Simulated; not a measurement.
# Pressure series in CoGe

The reference is CoGe (space group P2_13, No. 198; a = 4.568 Å; non-magnetic; a cell from a computed database, its experimental status unchecked).

Cell and atoms are relaxed at each pressure.

Level of theory: PBEsol, PAW, cutoff 420 eV, no spin-orbit coupling, earlier PAW set.

| pressure (GPa) | volume per atom (Å³/atom) |
|---|---|
| -2 | 12.050 |
| -1 | 11.979 |
| 0 | 11.915 |
| 7 | 11.511 |
| 15 | 11.138 |
| 30 | ? |
| 50 | 10.032 |
| 75 | 9.504 |
| 100 | 9.089 |

Fit the third-order Birch–Murnaghan form P(V) = (3B₀/2)[(V₀/V)^(7/3) − (V₀/V)^(5/3)]·[1 + (3/4)(B₀′ − 4)((V₀/V)^(2/3) − 1)] (squares taken in P) to the rows shown and predict the withheld row.

Least squares on the printed values gives V₀ = 11.913 Å³/atom, B₀ = 191 GPa, B₀′ = 4.8; this predicts 10.589 Å³/atom, and the run gives 10.587 Å³/atom, 0.002 lower.

Load acts through the strain it causes; cell and atoms are relaxed under it. Whether these cells are dynamically stable was not tested. Competing high-pressure phases were not computed. Seeded moments were not kept for the base. All final runs are without spin polarisation.
